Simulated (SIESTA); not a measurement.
```
CELL_PARAMETERS angstrom
      1.90045    -3.29168     0.00000
      1.90045     3.29168     0.00000
      0.00000     0.00000     6.22870
ATOMIC_POSITIONS crystal
  Zn 0.66667 0.33333 0.52408
  Zn 0.33333 0.66667 0.00000
  S  0.66667 0.33333 0.87500
  S  0.33333 0.66667 0.37500
```

Computed with GGA PBEsol, numerical atomic orbitals DZP, PseudoDojo PBEsol standard norm-conserving potentials (rewritten from UPF to PSML) run with SIESTA 5.4.2.

The set-up and first iterations of a SIESTA log for ZnS (P3m1, 4 atoms in the cell):

```
reinit: Reading from file input.fdf

reinit: System Name: ZnS
reinit: System Label: siesta

coor:   Atomic-coordinates input format  =     Fractional

siesta: Atomic coordinates (Bohr) and species
siesta:      3.59133  -2.07346   6.16873  1        1
siesta:      3.59133   2.07346   0.00000  1        2
siesta:      3.59133  -2.07346  10.29922  2        3
siesta:      3.59133   2.07346   4.41395  2        4

siesta: System type = bulk

initatomlists: Number of atoms, orbitals, and projectors:      4    64    72

siesta: ******************** Simulation parameters ****************************
redata: Spin configuration                          = none
redata: Time-Reversal Symmetry                      = T
redata: Number of Atomic Species                    =        2
redata: Mesh Cutoff                                 =   300.0000 Ry
redata: Net charge of the system                    =     0.0000 |e|
   [... lines left out ...]
diag: Use parallel 2D distribution                  =   F
diag: Parallel block-size                           = 65
diag: Parallel distribution                         =     1 x     1
diag: Used triangular part                          = Lower
diag: Absolute tolerance                            =  0.100E-15
diag: Orthogonalization factor                      =  0.100E-05
diag: Memory factor                                 =  1.0000

superc: Internal auxiliary supercell:     5 x     5 x     3  =      75
superc: Number of atoms, orbitals, and projectors:    300   4800   5400

                        Begin CG opt. move =      0

superc: Internal auxiliary supercell:     5 x     5 x     3  =      75
superc: Number of atoms, orbitals, and projectors:    300   4800   5400

outcell: Unit cell vectors (Ang):
        1.900450   -3.291676    0.000000
        1.900450    3.291676    0.000000
        0.000000    0.000000    6.228700

outcell: Cell vector modules (Ang)   :    3.800900    3.800900    6.228700
outcell: Cell angles (23,13,12) (deg):     90.0000     90.0000    120.0000
outcell: Cell volume (Ang**3)        :     77.9293
new_DM -- step:     1
Initializing Density Matrix...

Attempting to read DM from file... Failed...
DM filled with atomic data:

InitMesh: MESH = 36 x 36 x 72 = 93312
InitMesh: Mesh cutoff (required, used) =   300.000   330.577 Ry

stepf: Fermi-Dirac step function
        iscf     Eharris(eV)        E_KS(eV)     FreeEng(eV)     dDmax    Ef(eV) dHmax(eV)
   scf:    1   -11852.370324   -11927.616734   -11927.617172  0.850436  0.156269 35.499214
   scf:    2   -11986.607575   -11966.252803   -11966.252803  0.541602 -2.122866  6.845391
   scf:    3   -11967.696709   -11967.107206   -11967.107206  0.114746 -1.515440  2.273237
   scf:    4   -11967.229164   -11967.187589   -11967.187589  0.046645 -1.980082  0.339635
   scf:    5   -11967.189273   -11967.189406   -11967.189406  0.035793 -2.227379  0.237595
   scf:    6   -11967.190227   -11967.189827   -11967.189827  0.001322 -2.217592  0.192116
   scf:    7   -11967.190929   -11967.190721   -11967.190721  0.008198 -2.173785  0.052537
```

Q: This CG relaxation of the atoms in a fixed cell may take at most 40 steps, and stops earlier once the largest force component is below 0.001 eV/Å. How does the run end?

A: The relaxation reached its step limit just short of the force threshold: the largest force component left is 0.0012 eV/Å. The atoms are nearly relaxed, but the run counts as unconverged. The final forces sum to -0.0014 eV/Å along z where they should cancel, so numerical noise in the forces, as from the real-space grid, is as large as the threshold, and more steps alone may not help. The log goes on:

```
   scf:    8   -11967.190748   -11967.190759   -11967.190759  0.001627 -2.193611  0.019961
   scf:    9   -11967.190772   -11967.190768   -11967.190768  0.000668 -2.189442  0.001896
   scf:   10   -11967.190768   -11967.190768   -11967.190768  0.000069 -2.189954  0.000217
SCF Convergence by DM+H criterion
max |DM_out - DM_in|         :     0.0000690336
max |H_out - H_in|      (eV) :     0.0002165279
SCF cycle converged after 10 iterations

Using DM_out to compute the final energy and forces

siesta: E_KS(eV) =           -11967.1908

siesta: E_KS - E_eggbox =    -11967.1908

siesta: Atomic forces (eV/Ang):
     1    0.000000    0.000337   -1.729256
     2    0.000000   -0.000607    0.312726
     3   -0.000000    0.000494    1.016202
     4   -0.000000   -0.000344    0.401331
   Tot    0.000000   -0.000121    0.001002
   Max    1.729256
   Res    0.597345    sqrt( Sum f_i^2 / 3N )
   Max    1.729256    constrained

Stress tensor Voigt[x,y,z,yz,xz,xy] (kbar):       38.40       37.46      -11.83        0.00        0.00       -0.00
(Free)E + p*V (eV/cell)   -11968.2289
Target enthalpy (eV/cell)   -11967.1908

                        Begin CG opt. move =     40

superc: Internal auxiliary supercell:     5 x     5 x     5  =     125
   [... lines left out ...]
outcell: Cell volume (Ang**3)        :     77.9293
        iscf     Eharris(eV)        E_KS(eV)     FreeEng(eV)     dDmax    Ef(eV) dHmax(eV)
siesta: FreeEng =    -11967.310631
   [... lines left out ...]

siesta: Stress tensor (static) (eV/Ang**3):
siesta:     0.016811   -0.000000    0.000000
siesta:    -0.000000    0.016203    0.000004
siesta:     0.000000    0.000004    0.016309

siesta: Cell volume =         77.929329 Ang**3

siesta: Pressure (static):
siesta:                Solid            Molecule  Units
siesta:          -0.00017906         -0.00017910  Ry/Bohr**3
siesta:          -0.01644097         -0.01644450  eV/Ang**3
siesta:         -26.34134259        -26.34699419  kBar
```

The starting cell has typed, rounded lattice constants, without a prior relaxation at this level. Its lattice was rescaled by up to half a per cent. For this run, on top of that: one atom moved by 0.15 angstrom. Values carry the incompleteness of an atom-centred basis.

The run was DFT, GGA PBEsol, numerical atomic orbitals DZP, PseudoDojo PBEsol standard norm-conserving potentials (rewritten from UPF to PSML). Main settings of its input:

XC.functional: GGA
XC.authors: PBEsol
potentials: PseudoDojo PBEsol standard
PAO.BasisSize: DZP
PAO.EnergyShift: 0.01 Ry
MeshCutoff: 300 Ry
kgrid.MonkhorstPack: 7 7 3
OccupationFunction: FD
ElectronicTemperature: 20 meV
MaxSCFIterations: 150
SCF.Mixer.Method: Pulay
SCF.Mixer.Weight: 0.25
